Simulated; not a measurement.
## PBE against PBEsol: TiSi2, tensor shear ε_yz = −0.83 %

The parent structure is TiSi$_{2}$ (space group Cmcm, No. 63; a = 3.5461 Å, b = 13.5634 Å, c = 3.5798 Å). Axes: x, y, z lie along a, b, c of the conventional cell.

(Cell as relaxed with PBE.)

Levels (PAW): PBE (420 eV, without spin-orbit coupling); PBEsol (420 eV, spin-orbit coupling left out).

Each level relaxes its own structure.

```
base                  PBE    PBEsol
---------------  --------  --------
volume per atom  14.35 Å³  13.91 Å³
band gap             zero      zero
```

The change: a pure shear with ε_yz = ε_zy = -0.0083; the atoms relax in the strained cell.

```tsv
quantity	PBE	PBEsol
energy relative to the base (free energy F)	+1.5 meV/atom	+1.6 meV/atom
shortest interatomic distance	4.518 bohr	4.499 bohr
pressure (mean of the normal stresses, compression positive)	0.0 GPa	0.1 GPa
band gap	zero	zero
```

PBE's shortest interatomic distance lies 0.019 bohr above PBEsol's (0.4 %); the two agree on the band gap. Neither level is exact; PBEsol is the comparison here, not a measurement.

Without a gap, meshes like the base's 14×14×13 leave anisotropic stresses uncertain by several tenths of a GPa, and small strain energies with them. Stability against distortions was not tested. All final runs are without spin polarisation.
